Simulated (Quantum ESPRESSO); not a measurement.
# Input and output of a self-consistent single point for Y₂Mg (C2/m, 6 atoms in the cell) (Quantum ESPRESSO)

Level of theory: PBEsol, SSSP 1.1.2 efficiency (PBE) pseudopotentials (plane waves; Quantum ESPRESSO).

Input:

```fortran
&CONTROL
   calculation = 'scf'
   outdir = './tmp/'
   pseudo_dir = './'
   tprnfor = .true.
   tstress = .true.
/
&SYSTEM
   ibrav = 0
   nat = 6
   ntyp = 3
   ecutwfc = 40
   ecutrho = 320
   occupations = 'smearing'
   smearing = 'methfessel-paxton'
   degauss = 0.019992
   nspin = 2
   starting_magnetization(2) = 0.091
   input_dft = 'pbesol'
/
&ELECTRONS
   conv_thr = 1.0d-10
   mixing_beta = 0.3
/
ATOMIC_SPECIES
Y1    88.9058  Y_pbe_v1.uspp.F.UPF
Y2    88.9058  Y_pbe_v1.uspp.F.UPF
Mg    24.3050  Mg.pbe-n-kjpaw_psl.0.3.0.UPF
CELL_PARAMETERS {angstrom}
   6.56450000    -1.82156500     0.00000000
   6.56450000     1.82156500     0.00000000
  -2.08155600     0.00000000     7.56044500
ATOMIC_POSITIONS {bohr}
Y1   16.67294829    0.00000000    1.93748318
Y1    4.20369525    0.00000000   12.34968725
Y2   23.47244244    0.00000000    3.13146201
Y2   -2.59579891    0.00000000   11.15570841
Mg    6.87834919    0.00000000    6.63067580
Mg   13.99829435    0.00000000    7.65649463
K_POINTS {automatic}
7 7 3  0 0 0
```

Log, with long lists cut:

```
     file Mg.pbe-n-kjpaw_psl.0.3.0.UPF: wavefunction(s)  3S renormalized

     Message from routine setup:
     using ibrav=0 with symmetry is DISCOURAGED, use correct ibrav instead
     G-vector sticks info
     --------------------
     sticks:   dense  smooth     PW     G-vecs:    dense   smooth      PW
     Sum        2173    1081    343               118045    41679    7431

     bravais-lattice index     =            0
     lattice parameter (alat)  =      12.8738  a.u.
     unit-cell volume          =    1220.1698 (a.u.)^3
     number of atoms/cell      =            6
     number of atomic types    =            3
     number of electrons       =        48.00
     number of Kohn-Sham states=           29
     kinetic-energy cutoff     =      40.0000  Ry
     charge density cutoff     =     320.0000  Ry
     scf convergence threshold =      1.0E-10
     mixing beta               =       0.3000
     number of iterations used =            8  plain     mixing
     Exchange-correlation= PBESOL
                           (   1   4  10   8   0   0   0)

     crystal axes: (cart. coord. in units of alat)
               a(1) = (   0.963590  -0.267384   0.000000 )
               a(2) = (   0.963590   0.267384   0.000000 )
               a(3) = (  -0.305548   0.000000   1.109783 )

     reciprocal axes: (cart. coord. in units 2 pi/alat)
               b(1) = (  0.518893 -1.869970  0.142863 )
               b(2) = (  0.518893  1.869970  0.142863 )
               b(3) = ( -0.000000  0.000000  0.901077 )

     ./Y_pbe_v1.uspp.F.UPF
     Pseudo is Ultrasoft + core correction, Zval = 11.0
     Using radial grid of  885 points,  6 beta functions with:
     Q(r) pseudized with  6 coefficients,  rinner =    1.200   1.200   1.200
                                                       1.200   1.200

     ./Y_pbe_v1.uspp.F.UPF
     Pseudo is Ultrasoft + core correction, Zval = 11.0
   [... lines left out ...]

   Cartesian axes

     site n.     atom                  positions (alat units)
         1        Y1     tau(   1) = (   1.2951027   0.0000000   0.1504977  )
         2        Y1     tau(   2) = (   0.3265299   0.0000000   0.9592852  )
         3        Y2     tau(   3) = (   1.8232662   0.0000000   0.2432422  )
         4        Y2     tau(   4) = (  -0.2016336   0.0000000   0.8665407  )
         5        Mg     tau(   5) = (   0.5342887   0.0000000   0.5150502  )
         6        Mg     tau(   6) = (   1.0873439   0.0000000   0.5947326  )

     number of k points=    44  Methfessel-Paxton smearing, width (Ry)=  0.0200
                       cart. coord. in units 2pi/alat
        k(    1) = (   0.0000000   0.0000000   0.0000000), wk =   0.0068027
        k(    2) = (   0.0000000   0.0000000   0.3003591), wk =   0.0136054
        k(    3) = (   0.0741276   0.2671386   0.0204089), wk =   0.0272109
   [... 41 lines left out ...]

     Dense  grid:   118045 G-vectors     FFT dimensions: (  75,  75,  90)

     Smooth grid:    41679 G-vectors     FFT dimensions: (  54,  54,  60)

     Initial potential from superposition of free atoms

     starting charge      47.9803, renormalised to      48.0000

     negative rho (up, down):  9.106E-02 8.313E-02
     Self-consistent Calculation

     iteration #  1     ecut=    40.00 Ry     beta= 0.30
     Davidson diagonalization with overlap
     ethr =  1.00E-02,  avg # of iterations =  2.0

     Threshold (ethr) on eigenvalues was too large:
     Diagonalizing with lowered threshold

     Davidson diagonalization with overlap
     ethr =  8.51E-04,  avg # of iterations =  1.6

     negative rho (up, down):  8.975E-02 8.429E-02

     total energy              =    -414.52212439 Ry
     estimated scf accuracy    <       0.42161161 Ry

     total magnetization       =     0.71 Bohr mag/cell
     absolute magnetization    =     0.74 Bohr mag/cell

     iteration #  2     ecut=    40.00 Ry     beta= 0.30
     Davidson diagonalization with overlap
     ethr =  8.78E-04,  avg # of iterations =  3.0

     negative rho (up, down):  8.949E-02 8.482E-02

     total energy              =    -414.58923557 Ry
     estimated scf accuracy    <       0.59849817 Ry

     total magnetization       =     0.64 Bohr mag/cell
     absolute magnetization    =     0.66 Bohr mag/cell

   [... lines left out ...]

     iteration # 23     ecut=    40.00 Ry     beta= 0.30
     Davidson diagonalization with overlap
     ethr =  7.37E-13,  avg # of iterations =  6.6

     negative rho (up, down):  8.810E-02 8.810E-02

     total energy              =    -414.65411261 Ry
     estimated scf accuracy    <          1.0E-10 Ry

     total magnetization       =    -0.00 Bohr mag/cell
     absolute magnetization    =     0.00 Bohr mag/cell

     iteration # 24     ecut=    40.00 Ry     beta= 0.30
     Davidson diagonalization with overlap
     ethr =  2.17E-13,  avg # of iterations =  7.2

     negative rho (up, down):  8.810E-02 8.810E-02

     Magnetic moment per site  (integrated on atomic sphere of radius R)
     atom   1 (R=0.202)  charge=  9.2381  magn=  0.0001
     atom   2 (R=0.202)  charge=  9.2381  magn=  0.0001
     atom   3 (R=0.205)  charge=  9.2452  magn=  0.0000
     atom   4 (R=0.205)  charge=  9.2452  magn=  0.0000
     atom   5 (R=0.202)  charge=  1.2364  magn=  0.0000
     atom   6 (R=0.202)  charge=  1.2364  magn=  0.0000
     End of self-consistent calculation

 ------ SPIN UP ------------

          k = 0.0000 0.0000 0.0000 (  5195 PWs)   bands (ev):

   -35.0033 -34.9872 -34.8580 -34.8247 -15.2018 -15.1552 -15.1355 -14.9452
   -14.8948 -14.8867 -14.8685 -14.8301 -14.7885 -14.7668 -14.6671 -14.6624
     2.3371   5.0065   5.3973   5.6213   5.7246   6.5072   7.5681   7.8051
     7.9460   8.1682   8.3500   8.9863   9.5033

          k = 0.0000 0.0000 0.3004 (  5193 PWs)   bands (ev):

   -35.0026 -34.9879 -34.8580 -34.8247 -15.2007 -15.1536 -15.1215 -14.9616
   -14.8936 -14.8855 -14.8698 -14.8343 -14.7866 -14.7668 -14.6670 -14.6623
     2.6521   3.9249   5.5568   5.7043   6.3843   6.4678   7.3673   7.6407
     7.7345   8.6597   8.7895   9.0010   9.4823

   [... 42 blocks of this kind left out ...]

 ------ SPIN DOWN ----------

          k = 0.0000 0.0000 0.0000 (  5195 PWs)   bands (ev):

   -35.0033 -34.9871 -34.8580 -34.8247 -15.2018 -15.1552 -15.1354 -14.9451
   -14.8948 -14.8867 -14.8685 -14.8300 -14.7884 -14.7668 -14.6671 -14.6623
     2.3371   5.0065   5.3974   5.6213   5.7247   6.5073   7.5682   7.8052
     7.9461   8.1683   8.3501   8.9863   9.5034

          k = 0.0000 0.0000 0.3004 (  5193 PWs)   bands (ev):

   -35.0026 -34.9879 -34.8579 -34.8247 -15.2007 -15.1536 -15.1215 -14.9616
   -14.8936 -14.8855 -14.8698 -14.8343 -14.7865 -14.7667 -14.6669 -14.6623
     2.6522   3.9250   5.5569   5.7044   6.3844   6.4679   7.3674   7.6408
     7.7346   8.6598   8.7896   9.0011   9.4824

   [... 42 blocks of this kind left out ...]

     the Fermi energy is     7.6604 ev

!    total energy              =    -414.65411261 Ry
     estimated scf accuracy    <          4.2E-11 Ry
     smearing contrib. (-TS)   =      -0.00210291 Ry
     internal energy E=F+TS    =    -414.65200970 Ry

     The total energy is F=E-TS. E is the sum of the following terms:
     one-electron contribution =    -131.90463038 Ry
     hartree contribution      =      75.52607942 Ry
     xc contribution           =     -89.85836325 Ry
     ewald contribution        =    -207.52213975 Ry
     one-center paw contrib.   =     -60.89295575 Ry

     total magnetization       =     0.00 Bohr mag/cell
     absolute magnetization    =     0.00 Bohr mag/cell

     convergence has been achieved in  24 iterations

     negative rho (up, down):  8.810E-02 8.810E-02

     Forces acting on atoms (cartesian axes, Ry/au):

     atom    1 type  1   force =     0.00112719    0.00000000   -0.00299654
     atom    2 type  1   force =    -0.00112719   -0.00000000    0.00299654
     atom    3 type  2   force =    -0.00069194   -0.00000000   -0.00344416
     atom    4 type  2   force =     0.00069194   -0.00000000    0.00344416
     atom    5 type  3   force =     0.00115184    0.00000000    0.00085688
     atom    6 type  3   force =    -0.00115184    0.00000000   -0.00085688

     Total force =     0.007022     Total SCF correction =     0.000011

     negative rho (up, down):  8.810E-02 8.810E-02
          total   stress  (Ry/bohr**3)                   (kbar)     P=      -20.30
  -0.00016891   0.00000000   0.00000391          -24.85        0.00        0.58
   0.00000000  -0.00015003   0.00000000            0.00      -22.07        0.00
   0.00000391   0.00000000  -0.00009498            0.58        0.00      -13.97

   JOB DONE.
```

The run converged in 24 iterations. The off-diagonal stress (0.58 kbar) shouldn't be relied on: shear stresses with PAW files, as used here for Mg, have a known fault in this code.

The starting cell comes from a database of computed structures (which also holds hypothetical and non-ambient phases and stackings), without a prior relaxation at this level. The starting moments vanished: the run ended non-magnetic.

Cost on one core of a shared machine: roughly 20 min.
